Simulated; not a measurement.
## Zn, response to strain

Base system: Zn in the hcp (Mg type) structure (space group P6_3/mmc, No. 194; relaxed with 0.1 eV smearing).

```yaml
crystal:
  lattice:
    - [2.61293, 0.00000, 0.00000]
    - [-1.30646, 2.26286, 0.00000]
    - [0.00000, 0.00000, 4.78146]
  atoms:
    - { symbol: Zn, position: [0.66667, 0.33333, 0.75000] }
    - { symbol: Zn, position: [0.33333, 0.66667, 0.25000] }
```

Cartesian axes are those of the cell as printed.

Strains are applied to the cell and any free atomic positions relax; under biaxial strain the out-of-plane vector relaxes too.

All numbers come from PBEsol (PAW, spin-orbit coupling left out), with 0.1 eV Fermi-Dirac smearing and Γ-centred meshes of 25×25×13 for the unstrained cell and 25×25×12 for the strained ones. The shape of the Zn cell is very sensitive to mesh and smearing: with 20×20×10 and 0.05 eV the unstrained cell relaxes to a = 2.636 Å and c = 4.657 Å, instead of 2.613 Å and 4.781 Å. The responses below therefore hold for these settings only, and small differences between neighbouring rows, above all near zero strain, may be numerical.

Notes on the quantities. in-plane stress: mean in-plane stress (compression positive).

```json
[
 {"change": "biaxial strain −3.00 %, plane normal [001], relaxed out of plane", "out-of-plane strain": "+5.70 %", "in-plane stress": "+5.1 GPa"},
 {"change": "biaxial strain −2.00 %, plane normal [001], relaxed out of plane", "out-of-plane strain": "+3.02 %", "in-plane stress": "+3.8 GPa"},
 {"change": "biaxial strain −1.00 %, plane normal [001], relaxed out of plane", "out-of-plane strain": "+1.29 %", "in-plane stress": "+2.0 GPa"},
 {"change": "biaxial strain −0.50 %, plane normal [001], relaxed out of plane", "out-of-plane strain": "+0.71 %", "in-plane stress": "+0.9 GPa"},
 {"change": "biaxial strain +0.50 %, plane normal [001], relaxed out of plane", "out-of-plane strain": "-0.38 %", "in-plane stress": "-1.1 GPa"},
 {"change": "biaxial strain +1.00 %, plane normal [001], relaxed out of plane", "out-of-plane strain": "-1.00 %", "in-plane stress": "-1.9 GPa"},
 {"change": "biaxial strain +1.50 %, plane normal [001], relaxed out of plane", "out-of-plane strain": "-1.88 %", "in-plane stress": "-2.3 GPa"},
 {"change": "biaxial strain +2.00 %, plane normal [001], relaxed out of plane", "out-of-plane strain": "-3.25 %", "in-plane stress": "-2.1 GPa"},
 {"change": "biaxial strain +2.50 %, plane normal [001], relaxed out of plane", "out-of-plane strain": "-4.87 %", "in-plane stress": "-1.4 GPa"}
]
```

Stability against distortions was not tested.
